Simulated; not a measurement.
Starting geometry of a relaxation of a model of amorphous Hf18O39B2, as a machine-learned potential (CHGNet) left it. It is a model cell: composition and starting density were chosen by hand, and all elements were melted together.

```
Hf18B2O39
1.0
    9.12844     0.00000     0.00000
    0.00000     9.12844     0.00000
    0.00000     0.00000     9.12844
Hf O B
18 39 2
Direct
  0.32157   0.35649   0.89024
  0.89519   0.48874   0.25603
  0.24888   0.43643   0.25632
  0.67691   0.25304   0.09311
  0.96239   0.33876   0.57972
  0.74198   0.65207   0.65296
  0.59352   0.66020   0.26400
  0.99435   0.14288   0.95145
  0.45182   0.84969   0.56306
  0.68499   0.88832   0.92896
  0.63211   0.25279   0.73085
  0.05786   0.71602   0.49865
  0.14130   0.10956   0.37181
  0.34023   0.73395   0.98666
  0.02562   0.84205   0.15261
  0.75587   0.03697   0.46709
  0.98592   0.53626   0.89438
  0.43801   0.02295   0.22960
  0.33584   0.56727   0.85106
  0.06855   0.97951   0.82064
  0.59565   0.04415   0.61817
  0.41631   0.30967   0.67804
  0.33586   0.01472   0.43848
  0.57383   0.65891   0.49516
  0.02861   0.57457   0.68448
  0.82429   0.68946   0.86976
  0.73676   0.44604   0.73782
  0.18709   0.25781   0.56539
  0.75481   0.25270   0.54985
  0.32672   0.90280   0.82968
  0.05706   0.08412   0.15730
  0.04765   0.33713   0.33936
  0.87093   0.94127   0.03123
  0.23640   0.14560   0.89851
  0.56023   0.04668   0.04213
  0.05912   0.89538   0.36341
  0.96354   0.11552   0.50595
  0.76382   0.15034   0.88452
  0.26000   0.75251   0.55728
  0.87756   0.35915   0.05962
  0.39201   0.59276   0.18613
  0.01073   0.31828   0.79934
  0.10820   0.69946   0.99942
  0.83065   0.69931   0.21170
  0.86851   0.52679   0.47434
  0.34574   0.43139   0.45463
  0.67061   0.45064   0.22908
  0.16604   0.41238   0.04008
  0.85235   0.82284   0.55376
  0.32454   0.21957   0.23821
  0.58937   0.79246   0.74529
  0.52886   0.32786   0.94817
  0.28035   0.88937   0.14696
  0.67742   0.13787   0.28161
  0.09342   0.61375   0.29808
  0.56259   0.76100   0.05642
  0.56989   0.88169   0.35195
  0.21594   0.00416   0.84322
  0.31755   0.33391   0.56161
```

Calculation: PBE, scalar-relativistic without spin-orbit coupling (plane waves to 420 eV, PAW). Sampling: the zone centre alone; Fermi-Dirac width 0.02 eV; no spin polarisation. The cell may change its shape at fixed volume.

Cut-offs for bonds: Hf-Hf 3.34 Å, Hf-O 2.56 Å, Hf-B 2.60 Å, O-O 1.58 Å, O-B 1.80 Å, B-B 1.97 Å. Two cations that share two anions don't count as bonded, nor two that share one unless they lie closer than Hf-Hf 3.25 Å, Hf-B 2.53 Å, B-B 1.80 Å.

### Question
What does the relaxation do?

### Answer
The energy falls by 31 meV/atom in 24 steps, and the largest force component goes from 0.49 to 0.027 eV/Å. The calculation finished and met its thresholds. Stress components of up to 1.5 GPa stay. Mean coordination at one set of cut-offs (metal atoms count anions alone where O, N, F or Cl are present): Hf 6.17 to 6.17, O 3.00 to 3.00, B 3.00 to 3.00.

### Question
How do the atoms move (Å, apart from the cell's own change and a common shift)?

### Answer

| atom | dx | dy | dz |
|---|---|---|---|
| O20 | -0.05 | -0.28 | 0.92 |
| O19 | -0.76 | -0.20 | 0.06 |
| O33 | -0.54 | 0.07 | 0.41 |
| O28 | 0.24 | 0.50 | 0.38 |
| O48 | 0.20 | -0.63 | 0.02 |
| O22 | 0.39 | 0.50 | -0.09 |
| O34 | 0.00 | -0.27 | -0.50 |
| Hf1 | -0.18 | -0.22 | -0.45 |
| O30 | -0.12 | -0.40 | 0.32 |
| O43 | -0.22 | -0.24 | 0.37 |
| B59 | 0.24 | 0.40 | 0.02 |
| Hf8 | 0.24 | 0.37 | 0.11 |
| Hf17 | 0.12 | 0.23 | -0.36 |
| O27 | 0.42 | 0.11 | 0.01 |
| B58 | -0.05 | -0.32 | 0.28 |
| Hf15 | -0.14 | 0.29 | -0.26 |
| Hf14 | -0.22 | -0.25 | 0.25 |
| O25 | -0.07 | 0.28 | -0.26 |
| O40 | 0.07 | -0.27 | 0.24 |
| Hf10 | -0.28 | -0.18 | 0.06 |
| O39 | -0.02 | 0.31 | 0.00 |
| O26 | 0.03 | 0.28 | -0.12 |
| O36 | -0.21 | 0.08 | -0.19 |
| O35 | -0.25 | -0.01 | -0.09 |
| O45 | -0.23 | -0.10 | -0.08 |
| O56 | -0.10 | -0.24 | -0.05 |
| O37 | 0.22 | 0.05 | 0.13 |
| Hf12 | 0.01 | 0.19 | -0.17 |
| O55 | 0.04 | -0.19 | 0.15 |
| Hf9 | 0.11 | 0.12 | -0.19 |
| Hf11 | 0.22 | 0.10 | 0.00 |
| O52 | -0.05 | -0.15 | -0.18 |
| O42 | 0.18 | 0.15 | 0.00 |
| O47 | -0.10 | -0.15 | -0.14 |
| Hf4 | -0.04 | -0.19 | -0.10 |
| O51 | -0.03 | 0.09 | -0.20 |
| Hf6 | 0.09 | 0.10 | -0.17 |
| O32 | 0.07 | -0.07 | 0.19 |
| O44 | -0.09 | -0.17 | 0.07 |
| O50 | 0.05 | -0.08 | 0.17 |
| O46 | 0.09 | 0.15 | -0.05 |
| O38 | 0.17 | 0.07 | -0.01 |
| O24 | 0.01 | 0.04 | -0.17 |
| O21 | 0.11 | 0.09 | -0.06 |
| O41 | -0.08 | -0.11 | -0.03 |
| Hf5 | 0.04 | 0.12 | -0.06 |
| Hf3 | 0.06 | -0.12 | -0.02 |
| O31 | 0.01 | 0.12 | 0.04 |
| Hf7 | 0.05 | -0.09 | -0.07 |
| Hf18 | 0.12 | 0.03 | 0.02 |
| Hf16 | 0.09 | 0.03 | -0.07 |
| O49 | 0.00 | 0.10 | -0.05 |
| O57 | 0.11 | 0.01 | -0.02 |
| Hf2 | -0.02 | -0.09 | 0.03 |
| O23 | 0.06 | 0.06 | -0.04 |
| O53 | -0.02 | -0.04 | 0.06 |
| O54 | -0.06 | -0.03 | -0.02 |
| O29 | 0.05 | 0.02 | -0.05 |
| Hf13 | 0.02 | 0.01 | -0.02 |
